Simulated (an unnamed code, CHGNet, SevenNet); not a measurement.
# LiNbO3 (R-3c, No. 167, 10 atoms in the cell; start mp-552588; high-temperature phase): c axis length by level of theory

No measured value is used here.

| level (code) | value (Å) |
|---|---|
| CHGNet 0.3.0 | 13.981 |
| CHGNet-r²SCAN | 13.818 |
| SevenNet-0 | 13.900 |
| LDA (unnamed code) | 13.557 |
| PBEsol (unnamed code) | 13.648 |

CHGNet 0.3.0, CHGNet-r²SCAN, SevenNet-0, LDA, PBEsol: the relaxation could not lower the start's symmetry, so the cell can be a saddle point above a distorted one. The unnamed code's density-functional and Hartree–Fock values are scalar-relativistic unless marked +SOC, with PAW data made under PBE.

Machine-learned potentials (CHGNet 0.3.0, CHGNet-r²SCAN, SevenNet-0) are trained on DFT data: a solid inside that data is no test of them.

A start named mp-… is a Materials Project structure, which need not be a measured phase.

The unnamed code is an electronic-structure program.
